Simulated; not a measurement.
**Sr, point defects**

Take a 12-atom supercell of Sr in the fcc (Cu type) structure (space group Fm-3m, No. 225; a = 6.029 Å) at its relaxed geometry as the base.

One neutral defect a cell, atoms relaxed at fixed cell.

Level of theory: plane-wave PAW DFT at the PBE level (unnamed code 420 eV), no SOC.

```json
[
 {"variant": "perfect supercell", "pressure": "0.0 GPa", "largest displacement of a host atom from its site in the perfect cell": "–"},
 {"variant": "Mg on a Sr site, symmetric start", "pressure": "-0.6 GPa", "largest displacement of a host atom from its site in the perfect cell": "0.11 Å"},
 {"variant": "Li interstitial (started 2.61 Å from the nearest host atom), symmetric start", "pressure": "0.7 GPa", "largest displacement of a host atom from its site in the perfect cell": "0.84 Å"},
 {"variant": "Sr interstitial (started 3.01 Å from the nearest host atom), symmetric start", "pressure": "1.4 GPa", "largest displacement of a host atom from its site in the perfect cell": "0.40 Å"},
 {"variant": "Li interstitial (started 3.01 Å from the nearest host atom), symmetric start", "pressure": "0.8 GPa", "largest displacement of a host atom from its site in the perfect cell": "0.15 Å"},
 {"variant": "Sr vacancy", "pressure": "-0.2 GPa", "largest displacement of a host atom from its site in the perfect cell": "0.04 Å"}
]
```

The cell is small, so the values are those of an ordered compound at a high defect concentration; dilute-limit values will differ. Defects with a symmetric start kept the site's symmetry and may sit on a saddle; the others started slightly shaken.
